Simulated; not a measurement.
Bader charge (e) of the atoms of the slab's upper half, from the top down, for a constructed model of the (110) surface of bcc Mo, a cell of two sites (a+b, b-a) layer of Bi, one a cell, on the site that continues the host's stacking (bottom of the slab: a bare face, its two planes held).

Method: PBE (plane waves to 420 eV, PAW).

Model: 13-atom slab, 13.9 Å thick at the start with caps and adatoms (thin: gaps and levels are the slab's own), 12x9x1 mesh, Fermi-Dirac 0.1 eV, dipole correction, 4 atoms held, the rest relaxed; start symmetry kept, larger cells not searched; no spin, no spin-orbit, no U. It is one candidate, not shown to be the stable structure of the face.

Q: The atoms and their depths (Å) are Bi13 0.00, Mo12 2.31, Mo11 2.40, Mo10 4.53, Mo9 4.58, Mo7 6.79, Mo8 6.79. Give the Bader charge (e) of each.

A: Bi13 -0.13, Mo12 0.08, Mo11 0.00, Mo10 0.04, Mo9 0.01, Mo7 0.00, Mo8 0.01.
